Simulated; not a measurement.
ZnCu2SnSe4, pressure series

Base system: ZnCu$_{2}$SnSe$_{4}$ (space group I-4, No. 82; a = 5.6582 Å, c = 11.3179 Å).

Cell and atoms are relaxed at each pressure.

Method: DFT with PBEsol, PAW potentials and a 420 eV plane-wave cutoff, no spin-orbit coupling.

```json
[
 {"case": "base", "lattice parameter a": "565.8 pm", "band gap": "zero"},
 {"case": "pressure 3 GPa", "lattice parameter a": "558.2 pm", "band gap": "zero"},
 {"case": "pressure 7 GPa", "lattice parameter a": "549.9 pm", "band gap": "zero"},
 {"case": "pressure 15 GPa", "lattice parameter a": "537.3 pm", "band gap": "0.10 eV"}
]
```

Load acts through the strain it causes; cell and atoms are relaxed under it. Stability against distortions was not tested. No other phases were tried under pressure. The final runs are not spin-polarised. Gaps under 0.05 eV, about the width of the smearing, are given as zero. A zero or small gap of ZnCu2SnSe4 can be the functional's error rather than a property of the material.
